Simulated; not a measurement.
An input (DFT with PBEsol-D3(BJ), PAW potentials and a 420 eV plane-wave cutoff, no SOC, earlier PAW set):

Input:
```yaml
crystal:
  lattice:
    - [3.5335019736, 0, 0]
    - [-1.7667509868, 3.0601024735, 0]
    - [0, 0, 18.498632383]
  atoms:
    - { symbol: Sb, position: [0.3333333333, 0.6666666667, 0.6625338837] }
    - { symbol: Sb, position: [0.6666666667, 0.3333333333, 0.1625338837] }
    - { symbol: Sb, position: [0.6666666667, 0.3333333333, 0.3374661163] }
    - { symbol: Sb, position: [0.3333333333, 0.6666666667, 0.8374661163] }
    - { symbol: Se, position: [0.3333333333, 0.6666666667, 0.0642257353] }
    - { symbol: Se, position: [0.6666666667, 0.3333333333, 0.5642257353] }
    - { symbol: Se, position: [0.6666666667, 0.3333333333, 0.9357742647] }
    - { symbol: Se, position: [0.3333333333, 0.6666666667, 0.4357742647] }
basis: { ecutwfc: 420, ecutrho_ratio: 4, xc_grid: 2, fft_grid_basis: typed }
kpoints: { mp_grid: { grid: [15, 15, 3] } }
hamiltonian:
  xc: pbesol
  dispersion: d3bj
  pseudopotentials: { paw: { folder: ./paw }, kind: paw }
scf: { occupations: { method: fermi_dirac, width: 0.05 }, convergence: { dr2_threshold: 0.0000000008 } }
output: { forces: true, stress: true }
checkpoint: { write: state.ck, write_every: 1000 }
```

### Question
Which symmetry and how many k-points will the program report, and about how many plane waves at Γ?

### Answer
Space group P63/mmc (ITA 194) with 24 operations, k-points 54 of 675, and 3883 plane waves at Γ.

Stability against distortions was not tested. The final runs are not spin-polarised. The cell was made from InSe by this change: In → Sb; the result is a hypothetical phase, not in the database extracts checked. SbSe changed shape or symmetry markedly on relaxing and may have left the parent's structure type.
